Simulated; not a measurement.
```
CELL_PARAMETERS angstrom
     16.50000     0.00000     0.00000
      0.00000    15.50000     0.00000
      0.00000     0.00000     2.66367
ATOMIC_POSITIONS crystal
  Mo 0.35129 0.50000 0.37012
  Mo 0.42564 0.36290 0.62990
  Mo 0.42564 0.63710 0.62990
  Mo 0.50000 0.50000 0.00000
  Mo 0.57436 0.36290 0.37010
  Mo 0.57436 0.63710 0.37010
  Mo 0.64871 0.50000 0.62988
```

Method: PBE (plane waves to 420 eV, PAW). Mesh 1×1×22. No spin polarisation, so a magnetic state wasn't tested. One-dimensional cell, images about 11 Å apart. A model structure. It keeps the symmetry and period of its start, so it need not be a minimum against all distortions. Values not marked SOC lack spin–orbit coupling. Buckling under compression is shut out by symmetry and the short period.

Problem. Say what this body is, and give its properties.

Solution. Bare Mo wire along [111], 7 atoms a period. An idealised model, cut from the bulk lattice.
| Property | Value |
|---|---|
| largest distance between nuclei across the axis | 4.91 Å |
| energy over the bulk Mo | +1660 meV/atom |
| PBE gap | none (under 0.01 eV) |
| work function (PBE) | 4.09 eV |
| axial stiffness dF/dε | 101 nN |
